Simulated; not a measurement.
# The (110) surface of rutile TiO2 in its 1x1 cell (cut with top plane O, bottom plane O), outermost plane spacing 1.28 Å in the ideal cut

Computed with PBE (plane waves to 420 eV, PAW).

Slab: 24 atoms, O16Ti8, 12.4 Å thick at the start; k 9x4x1, smearing 0.025 eV, dipole-corrected; all atoms relaxed; held to the start's symmetry, so lower structures may exist; no spin, no spin-orbit, no U.

```json
{
 "surface energy (mean of both faces)": "21 meV/Å²",
 "surface_energy_before_relaxation": "1.36 J/m²",
 "ionisation potential (bulk valence edge below the top vacuum level)": "6.25 eV",
 "electron affinity (the ionisation potential less the bulk band gap)": "4.39 eV",
 "energy_released_by_relaxation": "2.49 eV",
 "cost": "around 11 core-minutes (rough)"
}
```
